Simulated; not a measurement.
**Mg: point defects**

Take a 16-atom supercell of Mg in the hcp (Mg type) structure (space group P6_3/mmc, No. 194) at its relaxed geometry as the base.

```
Mg
1.0
    6.37233     0.00000    -5.22349
   -3.18616     5.51860     0.00000
    6.37233     0.00000     5.22349
Mg
16
Direct
  0.70833   0.33333   0.45833
  0.70833   0.83333   0.45833
  0.95833   0.33333   0.70833
  0.95833   0.83333   0.70833
  0.20833   0.33333   0.95833
  0.20833   0.83333   0.95833
  0.45833   0.33333   0.20833
  0.45833   0.83333   0.20833
  0.04167   0.16667   0.29167
  0.04167   0.66667   0.29167
  0.29167   0.16667   0.54167
  0.29167   0.66667   0.54167
  0.54167   0.16667   0.79167
  0.54167   0.66667   0.79167
  0.79167   0.16667   0.04167
  0.79167   0.66667   0.04167
```

One neutral defect a cell, atoms relaxed at fixed cell.

All numbers come from PBE (PAW, no spin-orbit coupling), earlier PAW set.

```csv
case,pressure,largest displacement of a host atom from its site in the perfect cell
perfect supercell,0.0 GPa,–
"Si on a Mg site, symmetric start",-1.3 GPa,0.07 Å
Sc on a Mg site,…,…
"Al on a Mg site, symmetric start",-0.8 GPa,0.04 Å
"Mg interstitial (started 1.92 Å from the nearest host atom), symmetric start",3.9 GPa,0.86 Å
"Mg vacancy, symmetric start",-0.6 GPa,0.02 Å
```

What belongs in the blanks?


- Sc on a Mg site, pressure: 0.2 GPa
- Sc on a Mg site, largest displacement of a host atom from its site in the perfect cell: 0.03 Å

In so small a cell the defect repeats every few ångströms: this is an ordered compound, not a dilute defect. Defects with a symmetric start kept the site's symmetry and may sit on a saddle; the others started slightly shaken. All final runs are without spin polarisation.
